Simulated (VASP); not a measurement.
CuCl: band gap against strain

CuCl (zinc blende, F-43m, 19.872 Å³/atom and stress up to 0.21 GPa in the relaxed cell, cube axes along x, y and z) under an equal strain ε along all three axes. PBE in VASP (plane waves, PAW), 480 eV, 10×10×10 Γ-centred mesh, Gaussian smearing 0.05 eV; ions are relaxed, or left where forces stay under 0.02 eV/Å, within the symmetry of each cell. Gaps are the smallest on the run's k-mesh, which can miss an edge that lies off it, without spin-orbit coupling; in all rows the valence edge lies at Γ and the conduction edge at Γ.

Here s stands for strain and Eg for gap.

| strain (%) | gap (eV) |
|---|---|
| -1.50 | 0.627 |
| -1.00 | 0.597 |
| -0.50 | 0.567 |
| 0.00 | 0.539 |
| 0.50 | 0.512 |
| 1.00 | 0.486 |
| 1.50 | 0.462 |
| 3.00 | ? |

Task: Using a straight line, estimate the missing Eg at s = 3.00 from the other rows, showing the fit.

Result: Means: s 0, Eg 0.5414. About the means, the sum of products is -0.38600 and the sum of squares of s is 7.0000; the slope is their ratio. Least squares gives Eg = 0.5414 - 0.05514·s. Residuals (row less fit): 0.0029, 0.0005, -0.0020, -0.0024, -0.0018, -0.0003, 0.0033; standard error 0.0026 (degrees of freedom: 5). Over these rows the gap moves by -5.51 ± 0.10 eV per unit strain, or -1.8 eV per unit of ln V. At the withheld row, Eg = 0.5414 - 0.05514 × 3.0 = 0.3760 eV. The calculation gives 0.395 eV, 0.0190 eV above the prediction (8.2 % of the range of Eg in the table). The row lies outside the fitted rows, so this is an extrapolation. From the scatter of the fitted rows alone, a prediction at this place has a standard error of 0.0040 eV, so the miss is 4.8 times that.

A polynomial of degree 2 through the 12 other runs of the series gives 0.395 there, so most of the miss is curvature that the fit leaves out. Other structures, which can take over under pressure, weren't tried. Rows are the converged runs of the series near zero and its far end, less any whose ions stayed unrelaxed beside relaxed ones; series whose fitted rows scatter by over a few per cent of the range, as at a crossing or softening among them, aren't shown in this form. Most that stay on the fit to the last digits aren't either.
